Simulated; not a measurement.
Consider the following.

End structure of the (001) surface of zinc-blende CdTe, c(2x2) half plane of Cd (bottom of the slab: anion dimers):

```
CELL_PARAMETERS angstrom
      9.36209     0.00000     0.00000
      0.00000     9.36209     0.00000
      0.00000     0.00000    31.00000
ATOMIC_POSITIONS crystal
  Te 0.00000 0.09802 0.25537
  Te 0.00000 0.40198 0.25537
  Te 0.50000 0.09802 0.25537
  Te 0.50000 0.40198 0.25537
  Cd 0.25000 0.01232 0.30785
  Cd 0.25000 0.48763 0.30783
  Cd 0.75000 0.01237 0.30783
  Cd 0.75000 0.48768 0.30785
  Te 0.25000 0.25000 0.36276
  Te 0.25000 0.75000 0.36276
  Te 0.75000 0.25000 0.36276
  Te 0.75000 0.75000 0.36276
  Cd 0.00000 0.25000 0.41614
  Cd 0.00000 0.75000 0.41614
  Cd 0.50000 0.25000 0.41614
  Cd 0.50000 0.75000 0.41614
  Te 0.99871 0.99919 0.46954
  Te 0.00129 0.50082 0.46954
  Te 0.50129 0.99919 0.46954
  Te 0.49871 0.50082 0.46954
  Cd 0.25000 0.99864 0.52209
  Cd 0.25000 0.50153 0.52369
  Cd 0.75000 0.99847 0.52369
  Cd 0.75000 0.50136 0.52209
  Te 0.25000 0.24758 0.57576
  Te 0.25000 0.75262 0.57668
  Te 0.75000 0.25242 0.57576
  Te 0.75000 0.74738 0.57668
  Cd 0.00000 0.25000 0.62975
  Cd 0.00000 0.75000 0.63051
  Cd 0.50000 0.25000 0.62975
  Cd 0.50000 0.75000 0.63051
  Te 0.96662 0.00078 0.68499
  Te 0.03338 0.49922 0.68499
  Te 0.53338 0.00078 0.68499
  Te 0.46662 0.49922 0.68499
  Cd 0.25000 0.00119 0.68982
  Cd 0.75000 0.49881 0.68982
```

Model: 38-atom slab, 14.7 Å thick at the start with caps and adatoms, 3x3x1 mesh, Fermi-Dirac 0.025 eV, dipole correction, 8 atoms held, the rest relaxed; symmetry of the start imposed; no spin, no spin-orbit, no U. In PBE it is, or lies within 0.01 eV a 1x1 cell of, the lowest of the 3 structures of its composition computed so far; larger cells were not tried.

What gap of the slab on its k-mesh does PBE run with an electronic-structure code give?

1.01 eV

What is the computed highest filled level below the top vacuum level (PBE)?

5.06 eV
